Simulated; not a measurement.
C (diamond structure), cut as (111) film, 2 layers, monohydride (graphane, held at the bulk lattice); geometry relaxed with PBE. The relaxation kept the symmetry of its start, so a lower minimum of less symmetry isn't excluded. The in-plane lattice is held at the bulk value. With PBE the gap on the k-mesh of the run is 3.39 eV. k-points: Γ-centred 12×12×1 mesh; occupations: Fermi-Dirac, 0.020 eV; spin polarisation not allowed. Spin-orbit coupling is left out.

Question: What gap does HSE06 give on the same geometry and mesh?

Answer: 4.35 eV, wider by 0.96 eV. The lowest empty level lies near the vacuum level and may be a loosely bound state.
